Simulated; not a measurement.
A calculation on CaO (Fm-3m, No. 225; start mp-1079707) returned lattice constant a 4.795 Å, bulk modulus 117 GPa, cohesive energy 5.68 eV/atom.

### Question
Which level of theory produced these numbers?
A. LDA
B. PBE
C. PBEsol
D. r²SCAN

### Answer
D, r²SCAN

The others give: LDA 4.707 Å, 129 GPa, 6.35 eV/atom; PBE 4.831 Å, 105 GPa, 5.46 eV/atom; PBEsol 4.767 Å, 116 GPa, 5.80 eV/atom.

Unless a cell is named, each level is at its own relaxed cell (LDA 13.04, PBE 14.09, PBEsol 13.54, r²SCAN 13.78 Å³/atom).

Caveats: the bulk modulus is −V dP/dV from two relaxed cells at ±2 % in volume (LDA, PBE, PBEsol, r²SCAN). The program's density-functional and Hartree–Fock values are scalar-relativistic unless marked +SOC, with PAW data made under PBE.

The start is a Materials Project structure. The relaxed cell is rock salt, the stable phase of CaO at ambient pressure.
